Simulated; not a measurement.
# Effect of biaxial strain −1.10 %, plane normal [110], relaxed out of plane on TaN

Base system: TaN in the rock salt structure (space group Fm-3m, No. 225; a = 4.4175 Å; relaxed with 0.1 eV smearing). Axes: x, y, z lie along the cube axes.

Now apply this change: biaxial strain −1.10 %, plane normal [110], relaxed out of plane (Cartesian); in-plane vectors clamped, the third vector and the atoms free.

Method: PBE, PAW, cutoff 420 eV, no spin-orbit coupling. Settings: 22×22×22 k-points, 0.1 eV Fermi–Dirac smearing.

```json
[
 {"quantity": "volume per atom", "base": "10.78 Å³", "changed": "10.67 Å³", "shift": "-0.11 Å³"},
 {"quantity": "space group", "base": "Fm-3m (No. 225)", "changed": "Immm (No. 71)", "shift": "–"},
 {"quantity": "shortest interatomic distance", "base": "2.209 Å", "changed": "2.184 Å", "shift": "-0.0243 Å"},
 {"quantity": "energy relative to the base (free energy F)", "base": "0 meV/atom", "changed": "+3.9 meV/atom", "shift": "+3.9 meV/atom"},
 {"quantity": "band gap", "base": "zero", "changed": "zero", "shift": "–"},
 {"quantity": "out-of-plane strain", "base": "–", "changed": "+1.19 %", "shift": "–"},
 {"quantity": "ratio −ε⊥/ε∥", "base": "–", "changed": "1.08", "shift": "–"},
 {"quantity": "mean in-plane stress (compression positive)", "base": "–", "changed": "+5.4 GPa", "shift": "–"}
]
```

Final structure (turned so that z lies along the plane normal):

```
CELL_PARAMETERS angstrom
      3.08930     0.00000     0.00000
      0.00000     4.36894     0.00000
      1.54465     2.18447     1.58043
ATOMIC_POSITIONS crystal
  N  0.00000 0.00000 0.00000
  Ta 0.00000 0.50000 0.00000
```

Whether these cells are dynamically stable was not tested. All final runs are without spin polarisation. This is not the structure that TaN has at room temperature and ambient pressure.
